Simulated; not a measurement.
Seebeck coefficient (μV/K, mean over directions) of p-type SiC (F-43m) against carrier density, r2SCAN with spin-orbit coupling, rigid bands. Computed gap 1.71 eV; densities at which minority carriers matter at this gap, or further valleys turn the trend, are left out. Conductivity mass 0.68 mₑ (harmonic mean over directions), N_v = 1.3e20 cm⁻³ at 300 K.

```tsv
hole density	300 K	500 K	800 K
1e16 cm⁻³	1033	1092	1147
1e17 cm⁻³	[?]	[?]	948
1e18 cm⁻³	637	695	750
3e18 cm⁻³	542	[?]	655
1e19 cm⁻³	439	497	552
3e19 cm⁻³	345	403	457
1e20 cm⁻³	244	301	354
3e20 cm⁻³	157	210	262
1e21 cm⁻³	79	120	165
```

**Question.** What belongs in the gaps?

**Answer.** 
- 1e17 cm⁻³, 300 K: 835
- 1e17 cm⁻³, 500 K: 894
- 3e18 cm⁻³, 500 K: 601

Rigid bands with a gap fixed in temperature, one relaxation time for all states, no polarons or phonon drag, and whether or not such doping can be reached. Geometry: cell and atoms relaxed with PBEsol.
